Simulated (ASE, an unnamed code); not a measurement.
GaCo, cell Ga27Co27, brought to this temperature after a much hotter stage, at a temperature that wasn't checked against the liquidus, so perhaps supercooled [in the CHGNet run: it was liquid; mean temperature 1609 K (target 1600 K); density 7.30 g/cm³, volume +22 % from the start crystal's], 1600 K. 6 frames were taken from MD with the machine-learned potential CHGNet 0.3.0 (ASE) and computed both with PBE (unnamed code) and with the machine-learned potential CHGNet 0.3.0.

* **plane-wave cutoff**: 420 eV
* **k-points**: one point, (1/4, 1/4, 1/4)
* **Fermi-Dirac width**: 0.138 eV
* **spin**: not polarised; no spin-orbit coupling

The cell was prepared with CHGNet: melt: 800 steps of 2.0 fs, 2516 K, NVT (Langevin); cool: 300 steps of 2.0 fs, 2516 to 1701 K, NVT (Langevin); cool: 400 steps of 3.0 fs, 1701 to 1600 K, Langevin with a Berendsen-type barostat every 10 steps; settle: 800 steps of 3.0 fs, 1600 K, Langevin with a Berendsen-type barostat every 10 steps; hold: 300 steps, 1600 K, NVT (Langevin) at the mean cell. Atoms moved only 1.3 Å² (mean square) in the hot stage, so mixing may be incomplete. Local magnetic moments are left out. On the run's last frame a denser k-mesh moved the forces by 0.033 eV/Å rms, the static pressure by -0.03 GPa and the free energy by 0 meV/atom, which is about how far such values are converged.

Task: Estimate the errors of the potential against DFT for these frames.

Result: 
* **rms force component in DFT**: 0.98 eV/Å
* **rms force difference, CHGNet less DFT**: 0.207 eV/Å
* **relative force difference**: 21 %
* **slope of CHGNet against DFT forces**: 0.98
* **rms difference of relative energies**: 7.5 meV/atom
* **spread of DFT energies over the frames**: 18.1 meV/atom
* **static pressure, CHGNet less DFT**: -0.47 GPa
* **force difference by element**: Co 0.236, Ga 0.174 eV/Å
Forces are off by 21 % of their rms size. The potential was trained on another code's PBE and PBE+U relaxation paths of database crystals (MPtrj), so part of the difference is that of settings: a denser k-mesh moves the DFT forces of one frame by 0.033 eV/Å rms and its pressure by -0.03 GPa.
